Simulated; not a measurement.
zinc blende InP, (001) cell, strained to GaAs +2.0% (held in plane at the lattice of GaAs strained by +2 %): strain -1.62 and -1.62 % in plane, +1.68 % along the normal after relaxing.

```xyz
4
Lattice="4.1455 0.0000 0.0000 0.0000 4.1455 0.0000 0.0000 0.0000 6.0593" Properties=species:S:1:pos:R:3 pbc="T T T"
In     0.0000     0.0000     0.0000
P      2.0727     0.0000     1.5148
In     2.0727     2.0727     3.0297
P      0.0000     2.0727     4.5445
```

Values marked by level come from PBE (plane waves to 420 eV, PAW); r2SCAN (plane waves to 500 eV, PAW); PBE with spin-orbit coupling (plane waves to 420 eV, PAW); HSE06 (plane waves to 420 eV, PAW); HSE06 with spin-orbit coupling (plane waves to 420 eV, PAW). Geometries and values that name no level are of the first. Values not marked SOC have no spin–orbit coupling; PBE gaps are too small against experiment. Its k-point mesh 8×8×5, Fermi–Dirac width 0.01 eV. HSE06 ran on meshes of its own (5×5×4, 4×4×3); its edges and gaps are taken over the mesh and over extra points off it, mostly where PBE has its edges.

All levels ran on one geometry.

```json
[
 {"level": "PBE", "mesh": "8×8×5", "gap (eV)": "0.47", "valence edge over the mean potential (eV)": "3.41", "conduction edge (eV)": "3.88"},
 {"level": "r2SCAN", "mesh": "8×8×5", "gap (eV)": "0.91", "valence edge over the mean potential (eV)": "3.23", "conduction edge (eV)": "4.14"},
 {"level": "HSE06", "mesh": "5×5×4", "gap (eV)": "___", "valence edge over the mean potential (eV)": "___", "conduction edge (eV)": "___"},
 {"level": "PBE+SOC", "mesh": "8×8×5", "gap (eV)": "0.45", "valence edge over the mean potential (eV)": "3.43", "conduction edge (eV)": "3.88"},
 {"level": "HSE06+SOC", "mesh": "4×4×3", "gap (eV)": "___", "valence edge over the mean potential (eV)": "___", "conduction edge (eV)": "___"}
]
```

**Question.** Complete the blanks.

**Answer.** 
- HSE06, gap (eV): 1.23
- HSE06, valence edge over the mean potential (eV): 2.99
- HSE06, conduction edge (eV): 4.22
- HSE06+SOC, gap (eV): 1.21
- HSE06+SOC, valence edge over the mean potential (eV): 3.03
- HSE06+SOC, conduction edge (eV): 4.24
